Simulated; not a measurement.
**A computed series for Au: response to strain**

Start from Au in the fcc (Cu type) structure (space group Fm-3m, No. 225; relaxed with 0.1 eV smearing).

```
Au
1.0
    0.00000     2.07894     2.07894
    2.07894     0.00000     2.07894
    2.07894     2.07894     0.00000
Au
1
Direct
  0.00000   0.00000   0.00000
```

Cartesian axes are those of the cell as printed.

Strains are applied to the cell and any free atomic positions relax; under biaxial strain the out-of-plane vector relaxes too.

Level of theory: plane-wave PAW DFT at the PBE level (unnamed code 420 eV), spin-orbit coupling left out.

Notes on the quantities. energy relative to the base: free energy F; in-plane stress: mean in-plane stress (compression positive).

```csv
change,out-of-plane strain,energy relative to the base,in-plane stress
base,–,0 meV/atom,–
"biaxial strain −3.00 %, plane normal [001], relaxed out of plane",+5.13 %,+7.9 meV/atom,+2.8 GPa
"biaxial strain −2.50 %, plane normal [001], relaxed out of plane",+4.30 %,+5.0 meV/atom,+2.2 GPa
"biaxial strain −2.00 %, plane normal [001], relaxed out of plane",?,+2.9 meV/atom,+1.5 GPa
"biaxial strain −1.50 %, plane normal [001], relaxed out of plane",+2.63 %,+1.5 meV/atom,+1.0 GPa
"biaxial strain −1.00 %, plane normal [001], relaxed out of plane",+1.77 %,+0.6 meV/atom,+0.6 GPa
"biaxial strain +0.50 %, plane normal [001], relaxed out of plane",-0.88 %,+0.1 meV/atom,?
"biaxial strain +2.00 %, plane normal [001], relaxed out of plane",-3.49 %,+1.7 meV/atom,-0.7 GPa
"biaxial strain +2.50 %, plane normal [001], relaxed out of plane",?,+2.6 meV/atom,-0.9 GPa
"biaxial strain +3.00 %, plane normal [001], relaxed out of plane",-5.20 %,+3.6 meV/atom,-1.0 GPa
```

### Question
Some entries are withheld; estimate them.

### Answer

- biaxial strain −2.00 %, plane normal [001], relaxed out of plane, out-of-plane strain: +3.47 %
- biaxial strain +0.50 %, plane normal [001], relaxed out of plane, in-plane stress: -0.2 GPa
- biaxial strain +2.50 %, plane normal [001], relaxed out of plane, out-of-plane strain: -4.35 %

Whether these cells are dynamically stable was not tested.
